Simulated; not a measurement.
ScTe (P6_3/mmc), PBEsol, DFPT electron-phonon coupling, linearised Boltzmann equation: phonon-limited resistivity 34.8 μΩ·cm at 300 K along z (a = (4.04, 0.00, 0.00) Å; b = (-2.02, 3.50, 0.00) Å; c = (0.00, 0.00, 6.94) Å), 46.9 μΩ·cm at 400 K, current-weighted mean free path 3.9 nm.

Estimate the resistivity of a 40 nm square wire with diffuse walls from ρ ≈ ρ₀(1 + 3ℓ/4d).

1 + 0.75 × 3.9/40 = 1.07, so ρ ≈ 37.3 μΩ·cm and a line 1 μm long has 233 Ω. The formula is the free-electron limit for d well above ℓ; grain boundaries add to it.

What temperature coefficient of resistance follows, and how does it compare with 1/T?

(ρ₄₀₀ − ρ₃₀₀)/(100 K × ρ₃₀₀) = 3.48×10⁻³ K⁻¹, against 1/T = 3.33×10⁻³ K⁻¹ for a resistivity proportional to T. It lies higher because phonons are still being populated at 300 K; impurities would add a constant and lower it.

What is the classical skin depth at 10 GHz (nonmagnetic, μ₀ = 1.257×10⁻⁶ H/m)?

δ = √(ρ/(π f μ₀)) = 2970 nm.

A metal at this level (no band gap). Only scattering by harmonic phonons is included (no impurities, grain boundaries, electron-electron scattering or thermal expansion). Spin-orbit coupling is left out. Halving the electron mesh (24x24x12) moves the resistivity by up to 6 % at 300 K, the mean free path by up to 3 %. Smearing 0.20 eV; phonons on a 4x4x2 q mesh, which this run doesn't test.

Formula and space group known from diffraction (Crystallography Open Database), not checked to be the room-temperature form: ScTe (P6_3/mmc).
